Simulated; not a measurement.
ZnO under load (space group P6_3mc), the program with r2SCAN with spin-orbit coupling, rigid bands. Condition of this run: hydrostatic pressure of 2.2 GPa (compression positive) (the target of the relaxation). Band gap 1.24 eV, N_c = 2.36e18 cm⁻³ and N_v = 7.43e19 cm⁻³ at 300 K, conductivity masses along y (a = (3.21, 0.00, 0.00) Å; b = (-1.61, 2.78, 0.00) Å; c = (0.00, 0.00, 5.19) Å) of 0.210 mₑ (electrons) and 1.78 mₑ (holes). Take k_BT = 0.02585 eV.

### Question
Find the intrinsic carrier density and the intrinsic Fermi level.

### Answer
n_i = √(N_c N_v) exp(−E_g/2k_BT) = 1.32e19 × exp(−23.98) = 5.1e8 cm⁻³. The level lies (k_BT/2) ln(N_v/N_c) = 45 meV from mid-gap (positive towards the conduction band). Each 0.1 eV added to the gap lowers n_i by a factor of 6.9.

### Question
What built-in voltage has an abrupt junction with N_A = 1e17 and N_D = 1e17 cm⁻³, all dopants ionised?

### Answer
V_bi = E_g/e − (k_BT/e) ln(N_c N_v/(N_A N_D)) = 1.24 − 0.02585 × 9.77 = 0.99 V, for the computed gap.

### Question
What thermal injection velocity √(2k_BT/πm) limits a ballistic channel along the direction named?

### Answer
1.17e7 cm/s for electrons and 4.03e6 cm/s for holes, a ratio of √(m_h/m_e) = 2.91, for dilute carriers.

Rigid bands with the computed gap; masses take one relaxation time for all states. Geometry: cell and atoms relaxed with PBEsol.
